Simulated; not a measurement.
This concerns the energy of the reaction as written. Reaction: 2 cell B → cell A. Negative: the products are lower in energy.

Cell A: a stack of composition Mn2Re16 built on Re (hcp, P6₃/mmc) (0001), with 16 atoms on that crystal's sites, 18 atoms, oblique cell of 5.55 × 2.78 Å (13.4 Å²), symmetry Cm within 0.02 Å, 17.7 Å thick under 16 Å of vacuum, in-plane vectors held at the crystal's, which may strain the added film; planes from bottom to top: Re2 × 8 | Mn2, its two faces unlike (dipole correction applied); spin state with PBE: moments up on 1 and down on 1 atoms, net moment 0.0 μB a cell, k-point mesh 10×19×1.
```xyz
18
Lattice="5.5531 0.0000 0.0000 1.3883 2.4046 0.0000 0.0000 0.0000 33.7918" Properties=species:S:1:pos:R:3 pbc="T T T"
Re     0.0099    -0.0047     8.0669
Re     2.7864    -0.0047     8.0669
Re     5.5625     1.5988    10.1740
Re     2.7860     1.5988    10.1740
Re     0.0108    -0.0063    12.4892
Re     2.7873    -0.0063    12.4892
Re     5.5631     1.5970    14.6749
Re     2.7866     1.5970    14.6749
Re     0.0109    -0.0066    16.9667
Re     2.7875    -0.0066    16.9667
Re     5.5648     1.5960    19.1663
Re     2.7883     1.5960    19.1663
Re     0.0110    -0.0067    21.4510
Re     2.7875    -0.0067    21.4510
Re     5.5828     1.5853    23.6252
Re     2.8062     1.5853    23.6252
Mn    -0.1036     0.0593    25.8003
Mn     2.6730     0.0593    25.8003
```
Directions of the spins with PBE, in the order of the atoms (0 for none): 0 0 0 0 0 0 0 0 0 0 0 0 0 0 0 0 - +.

Cell B: a stack of composition MnRe8 built on Re (hcp, P6₃/mmc) (0001), with 8 atoms on that crystal's sites, 9 atoms, hexagonal cell of 2.78 Å (6.7 Å²), symmetry P3m1 within 0.02 Å, 17.7 Å thick under 16 Å of vacuum, in-plane vectors held at the crystal's, which may strain the added film; planes from bottom to top: Re × 8 | Mn, its two faces unlike (dipole correction applied); spin state with PBE: net moment 3.7 μB a cell, k-point mesh 19×19×1.
```
CELL_PARAMETERS angstrom
      2.77654     0.00000     0.00000
      1.38827     2.40455     0.00000
      0.00000     0.00000    33.79184
ATOMIC_POSITIONS crystal
  Re 0.00000 0.00000 0.23869
  Re 0.66667 0.66667 0.30105
  Re 0.00000 0.00000 0.36957
  Re 0.66667 0.66667 0.43425
  Re 0.00000 0.00000 0.50208
  Re 0.66667 0.66667 0.56714
  Re 0.00000 0.00000 0.63488
  Re 0.66667 0.66667 0.69900
  Mn 0.00000 0.00000 0.76374
```

All numbers come from an electronic-structure code, plane waves with PAW, its PAW set soft_1, cutoff 420 eV. The structures are at rest with PBE, within the held lattices. Neutral cells; Fermi-Dirac smearing of at most 0.10 eV in the solids, energies taken to zero width. A dispersion term (D3(BJ), or D4 for r2SCAN) was computed beside these levels and is taken off wherever the name lacks it. Space groups of crystals are read within 0.01 Å. No zero-point or thermal terms. No structure search was made; lower ones may exist. The runs are scalar-relativistic, without spin-orbit coupling. No search over spin orders was made beyond those shown. No correction for cell size. The cells' k-point meshes differ in density, so the last digit is unsettled. Cell A has symmetry Cm within 0.02 Å and got no random move, so less symmetric positions, which may lie lower, weren't tried. Cell B has symmetry P3m1 within 0.02 Å and got no random move, so less symmetric positions, which may lie lower, weren't tried.

**Question.** Give the value at the level PBE.

**Answer.** -0.53 eV, for 2 cell B → cell A.
